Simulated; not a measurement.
Base system: CdS in the zinc blende structure (space group F-43m, No. 216).

```xyz
2
Lattice="0.0000 2.9633 2.9633 2.9633 0.0000 2.9633 2.9633 2.9633 0.0000" Properties=species:S:1:pos:R:3 pbc="T T T"
Cd     0.0000     0.0000     0.0000
S      1.4817     1.4817     1.4817
```

Cartesian axes are those of the cell as printed.

The values are results of PBE, no spin-orbit coupling, not measurements.

Base values:

The gap character is direct at Γ and the shortest interatomic distance is 2.566 Å. The band gap is 1.04 eV and the valence-band top at Γ comes out as 0.00, 0.00, 0.00 eV.

Now apply this change: tensor shear ε_xy = +0.57 % (engineering shear γ = 0.0114), atoms relaxed at fixed cell.

Question: What does the calculation give for the energy relative to the base, gap character, shortest interatomic distance, band gap and valence-band top at Γ after the change?

Answer: The energy hardly moves; the gap character stays direct at Γ; the shortest interatomic distance stays essentially unchanged (2.566 Å against 2.565 Å); the band gap decreases by 0.02 eV, from 1.04 eV to 1.02 eV; the valence-band top at Γ (three highest levels, from the VBM) changes from 0.00, 0.00, 0.00 eV to 0.00, -0.02, -0.04 eV.

The cells carry an imposed strain or load. Whether these cells are dynamically stable was not tested. Labels are those of the standard path for the cell's own space group.
